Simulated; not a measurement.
Terminations of the (100) surface of fcc Ag, measured from the surface 'clean 1x1'. Atoms come from or go to: Ag: fcc Ag, Ir: fcc Ir, Mg: hcp Mg, Mn: fcc-type Mn, layered antiferromagnet, Nb: bcc Nb, Os: hcp Os, Pd: fcc Pd, Rh: fcc Rh, Ru: hcp Ru, Sn: beta tin, Ti: hcp Ti. ΔE is the energy of forming the row's surface from that one (negative: more stable at these reservoirs); the vacuum level's shift is aligned on the shared bottom. No zero-point or thermal terms. These are constructed structures in small cells; real faces may alloy, dewet or reconstruct in larger ones, and not all known structures of the face are among them. Slabs of about 10 Å with all that they carry, Fermi-Dirac smearing of 0.1 eV. Bottom of the slabs: a bare face, its two planes held. Relaxed from the named starts with such symmetry as they have, on meshes of like density; energies extrapolated to zero smearing; no spin-orbit coupling, no U. Spin-polarised runs, if any, are marked in brackets, and their order is one that fits the cell; the others ran without spin. A dash marks a value that is undefined for that row (no clear gap, or no work function of a gapped slab) or was not read reliably on its mesh.

The numbers are results of PBE (plane waves to 420 eV, PAW), not measurements.

| surface | atoms added per 1x1 | ΔE per 1x1 (eV) | shift of the vacuum level (eV) | work function (eV) |
|---|---|---|---|---|
| a pseudomorphic layer of Rh in the host's stacking | +1 Rh | [?] | 0.83 | 5.08 |
| a pseudomorphic layer of Ru in the host's stacking | +1 Ru | 2.41 | 0.81 | 5.06 |
| a pseudomorphic layer of Ti in the host's stacking | +1 Ti | [?] | -0.16 | 4.12 |
| a layer of Ir in place of the second plane | -1 Ag, +1 Ir | 1.34 | 0.03 | 4.33 |
| a layer of Pd in place of the second plane | -1 Ag, +1 Pd | [?] | 0.08 | 4.36 |
| a pseudomorphic layer of Sn in the host's stacking | +1 Sn | -0.21 | -0.21 | 4.07 |
| a layer of Mn in place of the second plane [spin, 4.1 μB a cell] | -1 Ag, +1 Mn | 0.60 | -0.15 | 4.07 |
| a pseudomorphic layer of Os in the host's stacking | +1 Os | 3.14 | 1.33 | 5.57 |
| a pseudomorphic layer of Nb in the host's stacking | +1 Nb | 1.45 | 0.34 | 4.61 |
| a layer of Mg in place of the second plane | -1 Ag, +1 Mg | -0.40 | -0.14 | 4.09 |
| a pseudomorphic layer of Mn in the host's stacking [spin, 4.3 μB a cell] | +1 Mn | [?] | -0.42 | 3.85 |
| clean 1x1 | none | 0.00 | 0.00 | 4.26 |

Task: Complete the blanks.

Result: 
- a pseudomorphic layer of Rh in the host's stacking, ΔE per 1x1 (eV): 1.44
- a pseudomorphic layer of Ti in the host's stacking, ΔE per 1x1 (eV): 0.96
- a layer of Pd in place of the second plane, ΔE per 1x1 (eV): -0.12
- a pseudomorphic layer of Mn in the host's stacking [spin, 4.3 μB a cell], ΔE per 1x1 (eV): 1.09
